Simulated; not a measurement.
Input and output of a self-consistent single point for NiO (Fm-3m, 4 atoms in the cell) (unnamed code).

Method: PBE (plane waves, PAW; the unnamed code).

The change in words: lattice scaled by 0.98. Reference geometry:
```xyz
4
Lattice="4.1800 2.0900 2.0900 2.0900 4.1800 2.0900 2.0900 2.0900 4.1800" Properties=species:S:1:pos:R:3 pbc="T T T"
Ni     0.0000     0.0000     0.0000
Ni     4.1800     4.1800     4.1800
O      2.0900     2.0900     2.0900
O      6.2700     6.2700     6.2700
```
Moments meant for the start (each program seeds them in its own way; μB, in the order of the atoms Ni Ni O O): 2.0 -2.0 0.0 0.0.

Reference input (self-consistent single point, DFT, PBE, plane waves, default PAW files): basis.ecutwfc = 420 eV; kpoints.mp_grid.grid = 6 6 6; hamiltonian.xc = pbe; hamiltonian.pseudopotentials = {kind: paw} (the program's default PAW files); magnetization.spin_polarized = true; scf.occupations.method = fermi_dirac; scf.occupations.width = 0.02 eV. This run's input differs from it in these lines:

```diff
@@ -3,5 +3,5 @@
   lattice:
-    - [4.18000000, 2.09000000, 2.09000000]
-    - [2.09000000, 4.18000000, 2.09000000]
-    - [2.09000000, 2.09000000, 4.18000000]
+    - [4.09640000, 2.04820000, 2.04820000]
+    - [2.04820000, 4.09640000, 2.04820000]
+    - [2.04820000, 2.04820000, 4.09640000]
   atoms:
```

Output, abridged:

```
SCF iter   1: F=—  HF=-12809.304118 eV  |F-HF|=—  |Δ(HF+E_count)|=         —  Δρ=1.53e-1 (↑1.53e-1 ↓1.53e-1)  dr2=1.26e1  dr2_m=2.91e0  M=0.000 μB ∫|m|=2.179 μB  β_m=0.30  ethr=3.10e-3  ⟨swp⟩=5.1  Hψ=3754  notcnv=0
Mixer restart at iter 1: flushing history
all-band conjugate gradients solve this SCF's bands
preconditioner: auto → none
   [... lines left out ...]
SCF iter  10: F=—  HF=-12811.768071 eV  |F-HF|=—  |Δ(HF+E_count)|=   1.58e-8  Δρ=4.56e-6 (↑4.56e-6 ↓4.56e-6)  dr2=1.07e-8  dr2_m=3.28e-9  M=0.000 μB ∫|m|=2.943 μB  β_m=0.96  ethr=3.69e-10  ⟨swp⟩=2.0  Hψ=1536  notcnv=0  defer=109
SCF iter  11: F=-12811.768071 eV  HF=-12811.768071 eV  |F-HF|=2.86e-10  |Δ(HF+E_count)|=  7.68e-10  Δρ=9.80e-7 (↑9.80e-7 ↓9.80e-7)  dr2=3.19e-10  dr2_m=9.50e-11  M=0.000 μB ∫|m|=2.943 μB  ethr=2.24e-11  ⟨swp⟩=7.3  Hψ=4353  notcnv=0
SCF 1 converged in 11 iterations: F = -12811.768071 eV  dr2 = 3.19e-10
Magnetization: 0.0000 μB (24.0000 up, 24.0000 down)
Absolute magnetization: 2.9423 μB (∫|ρ↑−ρ↓|, with the PAW one-centre terms)
Spin contamination: 1.4500 ħ² per cell (⟨S²⟩ above its minimum at these occupations)
Per-site moments (μB) at R_I (Å): [(1.3267342034234573, 0.8448825000000001), (-1.3267342034234568, 0.8448824999999999), (2.5264596466665313e-16, 0.8448825000000001), (-2.444736456299881e-16, 0.8448824999999999)]
Free energy (F): -12811.768071 eV
Internal energy: -12811.768071 eV  (E = F + TS)
E sigma→0 (E₀):  -12811.768071 eV
Fermi energy:    15.699633 eV
--- Forces (eV/Å), atoms counted from 1 ---
  atom   1  Ni     0.00000000     0.00000000     0.00000000
   [... zero for the other atoms too ...]
--- Stress (GPa, compression-positive) ---
       15.656548      -0.369062      -0.369062
       -0.369062      15.656548      -0.369062
       -0.369062      -0.369062      15.656548
  P = ⅓ Tr σ = 15.6565 GPa (156.565 kbar)
  The stress holds the Pulay correction. Without it, at fixed plane waves, as pw.x and ABINIT print it: P = 14.8476 GPa
```

The run converged in 11 iterations. Against the reference run the free energy goes up by 27.9 meV/atom, the pressure goes from 1.69 to 15.66 GPa and the gap on the mesh hardly changes (1.029 to 1.028 eV).

The starting cell has typed, rounded lattice constants, without a prior relaxation at this level. For this run, on top of that: lattice scaled by 0.98. The magnetic order is the one reached from the typed start; others were not searched systematically. With a pressure of about 16 GPa the cell is away from its equilibrium volume at this level. The unnamed code's pressure includes its estimate of the finite-basis (Pulay) stress. Without the estimate this run gives 14.85 GPa.

Keys are those of the unnamed code.
